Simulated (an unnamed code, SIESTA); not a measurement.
A SIESTA input for a self-consistent single point of MoIr₃ (P6_3/mmc, 8 atoms in the cell) (DFT, GGA PBEsol with spin-orbit coupling, numerical atomic orbitals DZP, PseudoDojo PBEsol fully relativistic norm-conserving potentials (rewritten from UPF to PSML)):

```
# files in the folder: Mo.psml Ir.psml (PseudoDojo PBEsol fully relativistic)
SystemName  MoIr3
SystemLabel siesta

NumberOfAtoms                8
NumberOfSpecies              2
%block ChemicalSpeciesLabel
  1 42 Mo
  2 77 Ir
%endblock ChemicalSpeciesLabel
LatticeConstant              1.0 Ang
%block LatticeVectors
     5.509020000    0.000000000    0.000000000
    -2.754510000    4.770951000    0.000000000
     0.000000000    0.000000000    4.397950000
%endblock LatticeVectors
AtomicCoordinatesFormat      Ang
%block AtomicCoordinatesAndAtomicSpecies
    -0.000002755    3.180635590    1.099487500  1
     2.754512755    1.590315410    3.298462500  1
     2.754510000    3.183894150    1.099487500  2
     0.000000000    1.587056850    3.298462500  2
    -1.380078373    3.977422575    3.298462500  2
     4.134588373    0.793528425    1.099487500  2
     1.374431627    0.793528425    1.099487500  2
     1.380078373    3.977422575    3.298462500  2
%endblock AtomicCoordinatesAndAtomicSpecies

XC.functional                GGA
XC.authors                   PBEsol
PAO.BasisSize                DZP
PAO.EnergyShift              0.005 Ry
MeshCutoff                   350 Ry
%block kgrid.MonkhorstPack
    5   0   0  0.0
    0   5   0  0.0
    0   0   6  0.0
%endblock kgrid.MonkhorstPack
OccupationFunction           FD
ElectronicTemperature        1578.21 K
Spin                         spin-orbit
%block DM.InitSpin
  1 0.00 0.00 0.00
  2 0.00 0.00 0.00
  3 0.00 0.00 0.00
  4 0.00 0.00 0.00
  5 0.00 0.00 0.00
  6 0.00 0.00 0.00
  7 0.00 0.00 0.00
  8 0.00 0.00 0.00
%endblock DM.InitSpin

MaxSCFIterations             150
SCF.Mixer.Method             Broyden
SCF.Mixer.Weight             0.1
SCF.Mixer.History            8
SCF.DM.Tolerance             1.0E-05
Diag.ParallelOverK           true
WriteForces                  true
```

Q: Give the unnamed-code input for the same structure, mesh, smearing and functional.

A: This is the input that was run; spellings and numerical settings could be chosen otherwise.

Unnamed-code input:
```yaml
crystal:
  lattice:
    - [5.509020, 0.000000, 0.000000]
    - [-2.754510, 4.770951, 0.000000]
    - [0.000000, 0.000000, 4.397950]
  atoms:
    - { symbol: Mo, position_ang: [-0.000003, 3.180636, 1.099487] }
    - { symbol: Mo, position_ang: [2.754513, 1.590315, 3.298462] }
    - { symbol: Ir, position_ang: [2.754510, 3.183894, 1.099487] }
    - { symbol: Ir, position_ang: [0.000000, 1.587057, 3.298462] }
    - { symbol: Ir, position_ang: [-1.380078, 3.977423, 3.298462] }
    - { symbol: Ir, position_ang: [4.134588, 0.793528, 1.099487] }
    - { symbol: Ir, position_ang: [1.374432, 0.793528, 1.099487] }
    - { symbol: Ir, position_ang: [1.380078, 3.977423, 3.298462] }
kpoints:
  mp_grid: { grid: [5, 5, 6] }
hamiltonian:
  xc: pbesol
  pseudopotentials: { paw: { folder: ./paw }, kind: paw_fr }
magnetization:
  noncollinear: true
  spin_orbit: true
scf:
  occupations: { method: fermi_dirac, width: 0.136 eV }
output:
  forces: true
  eigenvalues: true
  stress: true
```

Basis, cutoffs, solver keys and any potentials are the target program's own. This input uses DFT, PBEsol with spin-orbit coupling, plane waves, PAW files made with PBE.

The starting cell comes from a database of computed structures (which also holds hypothetical and non-ambient phases and stackings), without a prior relaxation at this level.
